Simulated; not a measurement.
HF on the (101) surface of alpha cristobalite (a metastable polymorph) (every outer O closed by H; a constructed slab, bottom: O), one in a cell of 44 Å², started at the site 'top H #2'

Host crystal: alpha cristobalite, with a band gap (PBE, scalar-relativistic without spin-orbit coupling).

Calculation: PBE with D3(BJ) dispersion (plane waves to 420 eV, PAW).

Slab: 32 atoms, 9.2 Å thick at the start with caps and adatoms under the adsorbate (thin: gaps and levels are the slab's own); k 4x3x1, smearing 0.01 eV, dipole-corrected; 15 atoms held, the rest relaxed; no symmetry held; no spin, no spin-orbit, no U. At the end no host atom lies within bonding distance. In D3-corrected PBE this state lies 0.09 eV over the lowest of the starts that converged ('top O').

```yaml
adsorption energy against HF(g): -616 meV
gap of the slab on its k-mesh: 5.42 eV
highest filled level below the top vacuum level: 7.77 eV
change of the step from the bottom to the top vacuum level, against the clean slab: 0.29 eV
energy released by relaxation: 1.23 eV
height of the binding atom over the mean of the host atoms within 0.3 Å of the top one: 0.149 Å
nearest host atoms of the binding atom: H at 1.77 Å, H at 2.06 Å, O at 2.48 Å
largest move of a host atom: 1.48 Å
caution: the clean host was not checked against rearrangement in a larger or rattled cell
caution: the host itself rearranges in this cell, so the energy holds part of a reconstruction
note: in the relaxation the adsorbate left its starting site by 1.9 Å
cost: around 50 core-minutes (rough)
```

A negative adsorption energy means that the adsorbate is more stable on the surface than in its reference.
